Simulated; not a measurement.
```xyz
90
Lattice="6.1851 -0.0018 -0.1103 -0.0011 4.3723 -0.1316 1.0749 -2.2540 26.4281" Properties=species:S:1:pos:R:3 pbc="T T T"
C      5.5089     2.1879     2.0431
C      1.3647     0.7185     2.1644
C      3.4257     3.6289     2.0600
C      6.0320     0.7613     2.0722
C      1.9057     3.6641     2.0906
C      3.9883     2.2296     2.0911
C      1.3494     2.8734     0.8903
C      3.3802     1.3685     0.9965
C      5.4281    -0.1047     0.9453
C      1.9675     1.5378     1.0849
C      4.0050     0.0592     1.0876
C      6.0245     2.9277     0.8276
C      3.4922     3.7333     4.5932
C      5.5560     2.2757     4.5931
C      1.4311     0.8176     4.7136
C      4.0114     2.2783     4.6276
C      6.0714     0.8191     4.6260
C      1.9467     3.7345     4.6195
C      5.5310     0.0487     3.3902
C      1.4071     2.9691     3.3861
C      3.4744     1.5107     3.3983
C      6.0484     2.9657     3.2980
C      1.9304     1.5166     3.4298
C      3.9897     0.0571     3.4374
C      1.4769     0.8948     7.2388
C      3.5392    -0.5632     7.2471
C      5.6003     2.3508     7.1208
C      1.9929    -0.5624     7.2749
C      4.0541     2.3516     7.1501
C      6.1160     0.8934     7.1550
C      3.5165     1.5856     5.9197
C      5.5781     0.1267     5.9224
C      1.4540     3.0437     5.9118
C      4.0326     0.1286     5.9548
C      6.0932     3.0418     5.8271
C      1.9705     1.5867     5.9466
C      5.6444     2.4245     9.6455
C      1.5215     0.9705     9.7630
C      3.5840    -0.4886     9.7707
C      6.1608     0.9679     9.6806
C      2.0380    -0.4860     9.7997
C      4.0984     2.4257     9.6731
C      1.4989     3.1189     8.4364
C      3.5611     1.6602     8.4423
C      5.6228     0.2019     8.4487
C      2.0148     1.6616     8.4702
C      4.0768     0.2027     8.4776
C      6.1379     3.1169     8.3528
C      3.6292    -0.4154    12.2984
C      5.6849     2.4926    12.1636
C      1.5662     1.0467    12.2853
C      4.1425     2.4974    12.1979
C      6.2059     1.0409    12.2095
C      2.0849    -0.4031    12.3261
C      5.6666     0.2752    10.9734
C      1.5433     3.1948    10.9636
C      3.6055     1.7336    10.9655
C      6.1840     3.1926    10.8790
C      2.0603     1.7392    10.9943
C      4.1212     0.2764    11.0024
C      1.5663     1.0482    14.6885
C      3.6834    -0.3518    14.8216
C      5.6412     2.4484    14.5094
C      2.2013    -0.2270    14.7316
C      4.2073     2.5857    14.6893
C      6.2674     1.1557    14.7211
C      3.6419     1.7916    13.4973
C      5.6949     0.3341    13.5003
C      1.5845     3.2623    13.5197
C      4.1739     0.3549    13.5361
C      6.2420     3.2881    13.4335
C      2.1219     1.8422    13.5360
Sr     2.2030    -1.3441    17.0940
Hf     4.9766     0.8496    16.7529
O      5.0188    -1.0964    17.3299
Sr     5.5094    -1.2046    19.6493
Hf     2.0033     0.9963    19.5834
O      0.4354     1.0743    18.1724
O      3.2743     1.0154    17.9665
O      1.9328    -1.1317    19.7333
Sr     2.4718    -1.0474    22.4113
Hf     5.1572     1.1301    22.3444
O      3.4871     1.0801    21.0384
O      6.5799     1.0529    20.8810
O      5.0550    -1.1050    22.3882
Sr     5.5686    -0.9100    25.0162
Hf     2.0636     1.2658    25.1342
O      6.4948     1.1219    23.9078
O      3.6036     1.0590    23.8449
O      1.9583    -1.1076    24.8657
```

The first 72 atoms are the substrate (C-dia), the rest the film (SrHfO3-c).

Methods: PBE (plane waves to 420 eV, PAW); HSE06 (plane waves to 420 eV, PAW). Geometries and values that name no level are of the first. Spin–orbit coupling is left out; PBE gaps are too small against experiment. Its k-point mesh 4×5×1, Fermi–Dirac width 0.05 eV. HSE06 ran on meshes of its own (9×9×9, 4×4×6); its edges and gaps are taken over the mesh and over extra points off it, mostly where PBE has its edges.

**Question.** Describe the bonding at the interfaces and give the band alignment.

**Answer.** A periodic stack without vacuum, cubic SrHfO3 (1 1 0) on diamond (1 1 0) (film strained to the substrate, started from cuts of the bulks and a machine-learned relaxation; nearly gapless at this level, with 0.02 eV by band count on the k-point mesh; slabs C72 and Sr4Hf4O10, which can lie off the formulas): substrate slab C72, film Sr4Hf4O10, surface cells [[-1, 2], [-1, -1]] and [[0, 1], [-1, 0]], film strained by +5.4 and +5.4 %, outermost planes C/C and HfOSr/HfOSr as cut, which need not be the usual terminations and can put a slab off its formula.
interface area: 27.1 Å²
period: 26.36 Å
heights between the nearest atoms of the two slabs at the two interfaces: 1.99 and 2.17 Å
C–Sr contacts across the interfaces within 1.22 times the sum of covalent radii: 8, mean 2.90 Å
C–Hf contacts across the interfaces within 1.22 times the sum of covalent radii: 7, mean 2.64 Å
valence offset, film less substrate (PBE): -2.06 eV
valence offset, film less substrate (HSE06 edges on the PBE line-up): -2.47 eV
conduction offset (HSE06 edges on the PBE line-up): -3.16 eV
spin-polarised check at this geometry: falls back to no moment
